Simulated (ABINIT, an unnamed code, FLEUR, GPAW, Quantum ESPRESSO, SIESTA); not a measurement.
## SrB6 (Pm-3m, 7 atoms in the cell) computed with different codes at matched settings

Self-consistent single point.

```
SrB6
1.0
    4.19021     0.00000     0.00000
    0.00000     4.19021     0.00000
    0.00000     0.00000     4.19021
Sr B
1 6
Direct
  0.00000   0.00000   0.00000
  0.20314   0.50000   0.50000
  0.79686   0.50000   0.50000
  0.50000   0.20314   0.50000
  0.50000   0.79686   0.50000
  0.50000   0.50000   0.20314
  0.50000   0.50000   0.79686
```

Shared settings, as the unnamed code writes them: kpoints.mp_grid.grid = 2 2 2; scf.occupations.method = fermi_dirac; scf.occupations.width = 0.05 eV. Potentials and cutoffs stand in the table.

| code | model | pressure (GPa) | largest force (eV/Å) | cutoff |
|---|---|---|---|---|
| SIESTA | GGA PBEsol, numerical atomic orbitals TZP, PseudoDojo PBEsol standard norm-conserving potentials (rewritten from UPF to PSML) | 5.21 | 0.465 | grid 300 Ry |
| FLEUR | PBEsol, all-electron FLAPW (FLEUR), scalar-relativistic valence | – | 0.729 | Kmax 4 1/bohr |
| Quantum ESPRESSO | PBEsol, GBRV 1.5 ultrasoft (PBESOL) pseudopotentials | -1.95 | 0.712 | 40 Ry |
| unnamed code | PBEsol, PAW files made with PBE | -2.24 | 0.694 | 420 eV |
| ABINIT | PBEsol, PAW (JTH v2.0 PBE PAW, files made for PBE) | -2.04 | 0.723 | 40 Ry |
| GPAW | PBEsol, GPAW PAW datasets PBEsol (made by gpaw-setup) | – | 0.633 | 950 eV |

A dash marks a value that a program does not give, or that is left out as unsure.

The spread over the programs that give each value: pressure within 7.45 GPa; size of the largest force within 0.264 eV/Å. The sizes hide a change of sign: SIESTA's forces on the boron atoms point the opposite way to those of the plane-wave programs.

SIESTA uses small atom-centred bases, whose incompleteness enters pressures, forces and empty levels differently from a plane-wave cutoff. FLEUR treats all electrons, but the usual bases taken here (sphere radii, linearisation, local orbitals, empty states) were not tested for convergence, so the values are no reference for the others. The unnamed code's pressure is given at a fixed set of plane waves, as the other plane-wave codes print theirs; with its correction for the finite basis it is -2.09 GPa. The pressure of GPAW is left out: its cutoff lies under the one at which its stress was checked. In the pressure, SIESTA (by 7.24) lies more than 1 GPa from the median of the plane-wave programs. In the force vectors, SIESTA (by 1.168) lies more than 0.08 eV/Å from the median of the plane-wave programs.

On the base mesh (5 5 5) the same programs gave: the unnamed code pressure -2.05 GPa; Quantum ESPRESSO pressure -1.76 GPa; ABINIT pressure -1.86 GPa; SIESTA pressure 4.05 GPa, gap on the mesh 0.559 eV (this mesh misses the X point, where the band edges of SrB6 lie, so it is not the true gap). SIESTA's largest force falls there to 0.002 eV/Å, so its 0.465 eV/Å in the table comes from the coarse 2 2 2 mesh and is no sign of an unrelaxed structure. That mesh is too coarse for forces in SrB6, so the other programs' forces in the table are not converged either, and the gap between them and SIESTA's can't be put down to the basis alone.

The starting cell comes from a database of computed structures (which also holds hypothetical and non-ambient phases and stackings), without a prior relaxation at this level.

Left out of this page: CP2K (on another mesh).

Keys are those of the unnamed code.
